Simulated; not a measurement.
# A self-consistent single point of LuFeC₂ (Amm2, 4 atoms in the cell) with the unnamed code

Method of the run: LDA (PW92), PAW files made with PBE (plane waves; the unnamed code).

Input:

Unnamed-code input:
```yaml
crystal:
  lattice:
    - [3.453550, 0.000000, 0.000000]
    - [0.000000, 2.248765, 2.956385]
    - [0.000000, -2.248765, 2.956385]
  atoms:
    - { symbol: Lu, position_ang: [0.000000, -0.000000, 5.866946] }
    - { symbol: Fe, position_ang: [1.726775, 0.000000, 2.313608], spin: 4.0 }
    - { symbol: C, position_ang: [1.726775, 0.704088, 4.143255] }
    - { symbol: C, position_ang: [1.726775, -0.704088, 4.143255] }
kpoints:
  mp_grid:
    grid: [7, 6, 6]
hamiltonian:
  xc: lda
  pseudopotentials:
    paw: { folder: ./paw }
    kind: paw
magnetization:
  spin_polarized: true
scf:
  occupations:
    method: fermi_dirac
    width: 0.01 Ry
output:
  forces: true
  eigenvalues: true
  stress: true
```

The program printed (abridged):

```
WARN basis.ecutwfc = 420 eV, the default
WARN dft: RAYON_NUM_THREADS=1 ignored (pool sized by the plan → 1); use --threads N
Pseudopotentials: kind: paw
Pseudopotential: Lu, paw, valence charge 25
Pseudopotential: Fe, paw, valence charge 16
Pseudopotential: C, paw, valence charge 4
Crystal: 4 atoms, lattice volume = 45.920 Å³
Basis set: ecut = 420 eV, 909 PW (Γ)
Bands: 32, of which v1, the nominal top of the filled ones, is band 25 counted from 1 (24 counted from 0)
Symmetry: 4 space group operations
Space group: Amm2 (ITA 38), of the structure as read, at distance tolerance 3.6e-5 Å
Magnetic group: BNS 38.187 (UNI 285), of the structure as read, at distance tolerance 3.6e-5 Å
k-points: 52 of 252 (time reversal used)
PAW frozen core: Lu, regenerated for the run's functional, and the local potential with it
PAW frozen core: Fe, regenerated for the run's functional, and the local potential with it
PAW frozen core: C, regenerated for the run's functional, and the local potential with it
Initial density: superposition of atomic densities (chi_scale 0.1, normalization cell, long waves kept (reshape's long-wave potential 0.00 eV rms))
Starting moments: Σ|m| = 4 μB on 1 of 4 sites
Initial wavefunctions: pseudopotential atomic-orbital guess
Eigensolver: davidson
Functional: x = slater, c = lda
SCF iter   1: F=—  HF=-19405.645049 eV  |F-HF|=—  |Δ(HF+E_count)|=         —  Δρ=2.29e-1 (↑2.29e-1 ↓6.56e-2)  dr2=1.69e1  dr2_m=7.83e0  M=1.320 μB ∫|m|=1.575 μB  β_m=0.30  ethr=3.10e-3  ⟨swp⟩=5.4  Hψ=15797  notcnv=0
Mixer restart at iter 1: flushing history
all-band conjugate gradients solve this SCF's bands
preconditioner: auto → Kerker (q_TF=auto, 2.758 Å⁻¹)
spin=Collinear: Kerker preconditioning applied to the charge; magnetization (m = ρ↑ − ρ↓) channel mixes plain (no charge-response kernel on spin).
SCF iter   2: F=—  HF=-19400.235623 eV  |F-HF|=—  |Δ(HF+E_count)|=    5.41e0  Δρ=8.97e-2 (↑8.97e-2 ↓6.70e-2)  dr2=1.44e0  dr2_m=2.33e0  M=1.606 μB ∫|m|=1.893 μB  β_m=0.39  ethr=3.10e-3  ⟨swp⟩=3.9  Hψ=9559  notcnv=0  defer=5
SCF iter   3: F=—  HF=-19400.161440 eV  |F-HF|=—  |Δ(HF+E_count)|=   7.42e-2  Δρ=5.76e-2 (↑5.35e-2 ↓5.76e-2)  dr2=3.47e-1  dr2_m=1.22e0  M=1.337 μB ∫|m|=1.608 μB  β_m=0.70  ethr=2.95e-3  ⟨swp⟩=3.0  Hψ=7021  notcnv=0  defer=9
SCF iter   4: F=—  HF=-19401.099954 eV  |F-HF|=—  |Δ(HF+E_count)|=   9.39e-1  Δρ=3.69e-2 (↑1.48e-2 ↓3.69e-2)  dr2=6.78e-1  dr2_m=2.27e-1  M=0.713 μB ∫|m|=0.877 μB  β_m=0.85  ethr=7.08e-4  ⟨swp⟩=4.0  Hψ=9567  notcnv=0  defer=15
SCF iter   5: F=—  HF=-19401.218699 eV  |F-HF|=—  |Δ(HF+E_count)|=   1.19e-1  Δρ=1.30e-2 (↑1.26e-2 ↓1.30e-2)  dr2=1.40e-1  dr2_m=1.82e-2  M=0.479 μB ∫|m|=0.573 μB  β_m=0.71  ethr=7.08e-4  ⟨swp⟩=4.2  Hψ=10747  notcnv=0  defer=35
SCF iter   6: F=—  HF=-19400.783232 eV  |F-HF|=—  |Δ(HF+E_count)|=   4.35e-1  Δρ=1.69e-2 (↑1.69e-2 ↓1.25e-2)  dr2=3.01e-1  dr2_m=2.89e-3  M=0.273 μB ∫|m|=0.322 μB  β_m=0.81  ethr=2.86e-4  ⟨swp⟩=5.0  Hψ=10958  notcnv=0  defer=29
SCF iter   7: F=—  HF=-19400.919553 eV  |F-HF|=—  |Δ(HF+E_count)|=   1.36e-1  Δρ=6.72e-3 (↑6.72e-3 ↓2.08e-3)  dr2=2.73e-2  dr2_m=2.48e-3  M=0.427 μB ∫|m|=0.500 μB  β_m=0.90  ethr=2.86e-4  ⟨swp⟩=3.0  Hψ=7756  notcnv=0  defer=29
   [... 3 lines left out ...]
SCF iter  11: F=—  HF=-19400.924892 eV  |F-HF|=—  |Δ(HF+E_count)|=   2.46e-5  Δρ=1.26e-4 (↑1.09e-4 ↓1.26e-4)  dr2=2.24e-5  dr2_m=2.07e-7  M=0.407 μB ∫|m|=0.470 μB  β_m=0.99  ethr=1.75e-7  ⟨swp⟩=2.5  Hψ=6254  notcnv=0  defer=29
SCF iter  12: F=—  HF=-19400.924886 eV  |F-HF|=—  |Δ(HF+E_count)|=   5.91e-6  Δρ=1.05e-4 (↑1.05e-4 ↓6.33e-5)  dr2=2.46e-6  dr2_m=2.83e-6  M=0.406 μB ∫|m|=0.469 μB  β_m=0.99  ethr=4.57e-8  ⟨swp⟩=2.4  Hψ=6177  notcnv=0  defer=29
SCF iter  13: F=—  HF=-19400.924886 eV  |F-HF|=—  |Δ(HF+E_count)|=   4.20e-7  Δρ=3.24e-5 (↑2.19e-5 ↓3.24e-5)  dr2=2.40e-7  dr2_m=2.67e-7  M=0.403 μB ∫|m|=0.466 μB  β_m=1.00  ethr=5.02e-9  ⟨swp⟩=2.4  Hψ=6504  notcnv=0  defer=29
SCF iter  14: F=—  HF=-19400.924886 eV  |F-HF|=—  |Δ(HF+E_count)|=   8.12e-9  Δρ=1.17e-5 (↑1.17e-5 ↓1.02e-5)  dr2=1.84e-7  dr2_m=4.25e-10  M=0.402 μB ∫|m|=0.464 μB  β_m=0.75  ethr=4.89e-10  ⟨swp⟩=3.2  Hψ=7820  notcnv=0  defer=29
SCF iter  15: F=—  HF=-19400.924886 eV  |F-HF|=—  |Δ(HF+E_count)|=   1.27e-7  Δρ=5.89e-6 (↑1.91e-6 ↓5.89e-6)  dr2=1.73e-8  dr2_m=3.27e-9  M=0.401 μB ∫|m|=0.464 μB  β_m=0.84  ethr=3.76e-10  ⟨swp⟩=3.5  Hψ=7139  notcnv=0  defer=29
SCF iter  16: F=-19400.924886 eV  HF=-19400.924886 eV  |F-HF|=1.08e-8  |Δ(HF+E_count)|=  1.49e-10  Δρ=2.83e-6 (↑2.37e-6 ↓2.83e-6)  dr2=1.13e-8  dr2_m=2.60e-11  M=0.402 μB ∫|m|=0.464 μB  ethr=3.54e-11  ⟨swp⟩=6.2  Hψ=17586  notcnv=0
SCF 1 converged in 16 iterations: F = -19400.924886 eV  dr2 = 1.13e-8
SCF converged after 16 iterations
Magnetization: 0.4015 μB (24.7008 up, 24.2992 down)
Absolute magnetization: 0.4652 μB (∫|ρ↑−ρ↓|, with the PAW one-centre terms)
Spin contamination: 0.0078 ħ² per cell (⟨S²⟩ above its minimum at these occupations)
Per-site moments (μB) at R_I (Å): [(-0.0035493285018697186, 1.0475065704000868), (0.36534809859424555, 0.7886807506611117), (-0.0009793197724016418, 0.5808726000000002), (-0.0009793197724021307, 0.5808726000000002)]
Free energy (F): -19400.924886 eV
Harris-Foulkes:  -19400.924886 eV  (|F-HF|=1.08e-8)
Internal energy: -19400.763044 eV  (E = F + TS)
E sigma→0 (E₀):  -19400.843965 eV
Entropy (-TS):   -0.161842 eV (-40.460 meV/atom)
Fermi energy:    16.185403 eV
--- Per-component energies (eV) ---
  E_band       = -118.688054
  E_kinetic    = 929.627333
  E_local      = -8925.058302  (includes V_loc(G=0)·N_el)
  E_nonlocal   = 1030.126756
  E_hartree    = 3714.716945
  E_xc         = -412.555988
  E_vxc        = -513.854588  (∫ρ·V_xc dr)
  E_paw        = -8685.545677  (= ΣΔE_a)
  E_vpaw       = -68.956779  (= ΣTr[D̂ρ^β])
  E_aug_tail   = -0.000908  (compensation charges beyond the density's cutoff)
  E_ewald      = -7054.918673
  E_core_change = 2.845471  (= ΣΔE_core)
  E_smearing   = -0.161842  (= −TS)
  E_closure    = 0.000000  (closes the sum)
  Σ components = -19400.924886   (vs F -19400.924886, Δ=0.00e0)
--- Forces (eV/Å), atoms counted from 1 ---
  atom   1  Lu     0.00000000     0.00000000     0.19625286
  atom   2  Fe     0.00000000     0.00000000    -0.46521520
  atom   3  C      0.00000000     0.05392456     0.13448701
  atom   4  C      0.00000000    -0.05392456     0.13448701
  max |Σ_I F_I| component: 1.17e-5 eV/Å
--- Stress (GPa, compression-positive) ---
       -8.203047       0.000000       0.000000
        0.000000     -13.291483       0.000000
        0.000000       0.000000     -13.791187
  P = ⅓ Tr σ = -11.7619 GPa (-117.619 kbar)
  The stress holds the Pulay correction. Without it, at fixed plane waves, as pw.x and ABINIT print it: P = -12.0143 GPa
--- Band table (eV; the first three rows and the last of 104) ---
  k-point 0 ↑: bands = ["-70.0670", "-39.4827", "-36.7485", "-36.5710", "-36.3572", "-10.1587", "-10.1489", "-10.1235", "0.7258", "7.9961", "9.7144", "11.0506", "11.5125", "11.6336", "11.6342", "11.7021", "11.7146", "11.7307", "12.1201", "12.9297", [...]
  k-point 1 ↑: bands = ["-70.0670", "-39.4820", "-36.7489", "-36.5709", "-36.3571", "-10.1967", "-10.1445", "-10.1321", "0.8954", "7.6844", "9.8907", "11.2268", "11.4825", "11.6266", "11.6486", "11.7017", "11.7120", "11.7331", "12.2063", "12.7244", [...]
  k-point 2 ↑: bands = ["-70.0669", "-39.4805", "-36.7495", "-36.5708", "-36.3569", "-10.2873", "-10.1358", "-10.1329", "1.2608", "7.1278", "10.3446", "11.3947", "11.4105", "11.6268", "11.6834", "11.7004", "11.7165", "11.7419", "12.2300", "12.3558", [...]
  k-point 51 ↓: bands = ["-69.6260", "-39.4665", "-36.3106", "-36.2079", "-35.8873", "-10.4333", "-10.2980", "-10.1905", "1.7387", "8.4454", "9.5081", "10.7139", "11.2653", "11.6721", "11.6770", "11.6827", "11.6954", "11.7185", "11.7293", "11.7565", [...]
```

The run converged in 16 iterations.

The starting cell comes from a database of computed structures (which also holds hypothetical and non-ambient phases and stackings), without a prior relaxation at this level. Spin-orbit coupling is off. The moments shrank to a small part of their start, a low-spin state that need not be the lowest. With a pressure of about -12 GPa the cell is away from its equilibrium volume at this level. The unnamed code's pressure includes its estimate of the finite-basis (Pulay) stress.
